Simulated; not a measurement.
A calculation on PtBi (P6₃/mmc, No. 194, 4 atoms in the cell; start mp-1066078) returned lattice constant a 4.325 Å, lattice parameter c 5.460 Å, bulk modulus 131 GPa.

Which level of theory produced these numbers?
A. PBE
B. PBEsol
C. r²SCAN
D. LDA

D, LDA

The others give: PBE 4.426 Å, 5.579 Å, 106 GPa; PBEsol 4.359 Å, 5.495 Å, 122 GPa; r²SCAN 4.377 Å, 5.548 Å, 118 GPa.

Unless a cell is named, each level is at its own relaxed cell (LDA 22.12, PBE 23.66, PBEsol 22.61, r²SCAN 23.01 Å³/atom).

The crystal itself was run without spin with PBE, PBEsol, r²SCAN, LDA; a magnetic state was not tried in these runs.

Caveats: the bulk modulus is −V dP/dV from two relaxed cells at ±2 % in volume (PBE, PBEsol, r²SCAN, LDA); the relaxation could not lower the start's symmetry, so the cell can be a saddle point above a distorted one (PBE, PBEsol, r²SCAN, LDA). The program's density-functional and Hartree–Fock values are scalar-relativistic unless marked +SOC, with PAW data made under PBE.

A start named mp-… is a Materials Project structure, which need not be a measured phase.
